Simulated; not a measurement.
```xyz
8
Lattice="2.9401 0.0000 0.0000 -1.4700 2.5462 0.0000 0.0000 0.0000 19.2466" Properties=species:S:1:pos:R:3 pbc="T T T"
Au     0.0000     0.0000     0.0093
Au     0.0000     1.6975     2.4202
Au     0.0000     3.3949     4.8203
Au     0.0000     0.0000     7.2204
Au     0.0000     1.6975     9.6204
Au     0.0000     3.3949    12.0205
Au     0.0000     0.0000    14.4206
Au     0.0000     1.6975    16.8315
```

Calculation: PBE (plane waves to 420 eV, PAW). Scalar-relativistic, without spin–orbit coupling. Its k-point mesh 27×27×6, Fermi–Dirac width 0.1 eV.

Q: This stack holds a planar fault. Which, and at what energy?

A: 1 × intrinsic fault in 3C of Au, layers hcccccch; about 30 mJ/m² each.
